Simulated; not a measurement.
Model: Si(100) 2x1 dimer surface, one row of 4 dimers, 5 layers, bottom layer H-capped and fixed, every top atom capped by H; cell 7.7 x 15.3 Å; H removed to leave two neighbouring bare sites; about 5 Å thick over its heavy atoms, 24 atoms held; the lower dihydride is canted and the layers over it are shifted sideways by a few tenths of an Å, alike in all states. Computed with PBE-D3(BJ) (plane waves to 420 eV, PAW). Sampling: 2x1x1 k points. The slab states were run without spin polarisation. A thicker slab, a larger cell or a denser mesh can move such energies by a tenth of an eV or more. Barriers come from a climbing-image nudged elastic band between relaxed ends, or a saddle search from its top (force threshold 0.05 eV/Å), without zero-point or thermal terms. The saddle order is not shown. The relaxed ends are local minima reached from one prepared geometry each.

Consider this step: H2O dissociates at its O-H bond, O on Si and H on Si (intradimer). Bonds to break: O(a0)-H(a1). Bonds to form or keep: Si(32)-H(a1), Si(34)-O(a0).

Relaxed start, atoms near the reaction:

| atom | x (Å) | y (Å) | z (Å) |
|---|---|---|---|
| Si(1) | 1.642 | 4.491 | 7.596 |
| Si(3) | 4.046 | 4.466 | 7.613 |
| Si(5) | 1.070 | 6.458 | 6.428 |
| Si(7) | 4.698 | 6.356 | 6.375 |
| Si(9) | 2.851 | 6.293 | 4.911 |
| Si(11) | 6.735 | 6.375 | 5.147 |
| H(30) | 1.125 | 4.451 | 9.007 |
| H(31) | 4.596 | 4.462 | 9.012 |
| Si(32) | 1.514 | 8.305 | 7.857 |
| Si(33) | 1.637 | 12.114 | 7.586 |
| Si(34) | 3.818 | 8.310 | 7.315 |
| Si(35) | 4.041 | 12.135 | 7.591 |
| Si(36) | 1.063 | 10.145 | 6.422 |
| Si(38) | 4.687 | 10.250 | 6.337 |
| Si(40) | 2.833 | 10.136 | 4.893 |
| Si(42) | 6.732 | 10.199 | 5.134 |
| Si(44) | 2.874 | 8.199 | 3.587 |
| H(60) | 1.133 | 12.121 | 9.004 |
| H(61) | 4.589 | 12.071 | 8.996 |
| O(a0) | 4.431 | 8.416 | 9.247 |
| H(a1) | 3.534 | 8.490 | 9.664 |
| H(a2) | 4.891 | 9.266 | 9.408 |

Question: What does the calculation give for this step?

Answer: Barrier 0.23 eV forward and 1.94 eV back, reaction energy -1.72 eV.

Question: How long are the bonds that change, at the top of the path?

Answer: 
```json
[
 {"pair": "Si(32)-H(a1)", "start (Å)": "2.72", "top (Å)": "1.92", "end (Å)": "1.50"},
 {"pair": "Si(34)-O(a0)", "start (Å)": "2.03", "top (Å)": "1.85", "end (Å)": "1.68"},
 {"pair": "O(a0)-H(a1)", "start (Å)": "0.99", "top (Å)": "1.26", "end (Å)": "3.62"}
]
```
